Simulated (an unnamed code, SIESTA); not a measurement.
An unnamed-code input for a self-consistent single point of Li₅Mg (C2, 6 atoms in the cell) (DFT, PBEsol, plane waves, PAW files made with PBE):

Unnamed-code input:
```yaml
# Li5Mg
crystal:
  lattice:
    - [4.469445, -2.581236, 0.000000]
    - [4.469445, 2.581236, 0.000000]
    - [-2.953468, 0.000000, 4.874432]
  atoms:
    - { symbol: Li, position_ang: [4.469445, 2.564871, 0.000000] }
    - { symbol: Li, position_ang: [0.011615, 0.007847, 4.873165] }
    - { symbol: Li, position_ang: [5.973807, 0.007847, 0.001267] }
    - { symbol: Li, position_ang: [1.503582, -0.860016, 2.442968] }
    - { symbol: Li, position_ang: [4.481840, -0.860016, 2.431464] }
    - { symbol: Mg, position_ang: [2.992711, 1.720704, 2.437216] }
basis:
  ecutwfc: 420.0 eV
kpoints:
  mp_grid:
    grid: [6, 6, 6]
hamiltonian:
  xc: pbesol
  pseudopotentials:
    paw: { folder: ./paw }
    kind: paw
scf:
  occupations:
    method: fermi_dirac
    width: 0.05 eV
output:
  forces: true
  eigenvalues: true
  stress: true
```

Task: Translate this input to SIESTA.

Result: This is the input that was run; spellings and numerical settings could be chosen otherwise.

```
# files in the folder: Li.psml Mg.psml (PseudoDojo PBEsol standard)
SystemName  Li5Mg
SystemLabel Li5Mg

NumberOfAtoms                6
NumberOfSpecies              2
%block ChemicalSpeciesLabel
  1 3 Li
  2 12 Mg
%endblock ChemicalSpeciesLabel
LatticeConstant              5.161271 Ang
%block LatticeVectors
     0.865958211   -0.500116347    0.000000000
     0.865958211    0.500116347    0.000000000
    -0.572236567    0.000000000    0.944424736
%endblock LatticeVectors
AtomicCoordinatesFormat      Ang
%block AtomicCoordinatesAndAtomicSpecies
     4.469445000    2.564870964    0.000000000  1
     0.011614603    0.007846957    4.873164648  1
     5.973807397    0.007846957    0.001267352  1
     1.503582390   -0.860016210    2.442967830  1
     4.481839610   -0.860016210    2.431464170  1
     2.992711000    1.720703542    2.437216000  2
%endblock AtomicCoordinatesAndAtomicSpecies

XC.functional                GGA
XC.authors                   PBEsol
PAO.BasisSize                DZP
PAO.EnergyShift              0.005 Ry
PAO.Polarization.NonPerturbative true
MeshCutoff                   300 Ry
%block kgrid.MonkhorstPack
    6   0   0  0.0
    0   6   0  0.0
    0   0   6  0.0
%endblock kgrid.MonkhorstPack
OccupationFunction           FD
ElectronicTemperature        0.05 eV

MaxSCFIterations             150
SCF.Mixer.Method             Broyden
SCF.Mixer.Weight             0.1
SCF.Mixer.History            8
SCF.DM.Tolerance             1.0E-05
Diag.ParallelOverK           true
WriteForces                  true
Charge.Mulliken              end
```

Basis settings and potentials, where a program has them, do not carry over. This input uses DFT, GGA PBEsol, numerical atomic orbitals DZP, PseudoDojo PBEsol standard norm-conserving potentials (rewritten from UPF to PSML).

The starting cell comes from a database of computed structures (which also holds hypothetical and non-ambient phases and stackings), without a prior relaxation at this level. Its lattice was rescaled by a random factor within 2.5 % of one. For this run, on top of that: lattice scaled by 0.98.
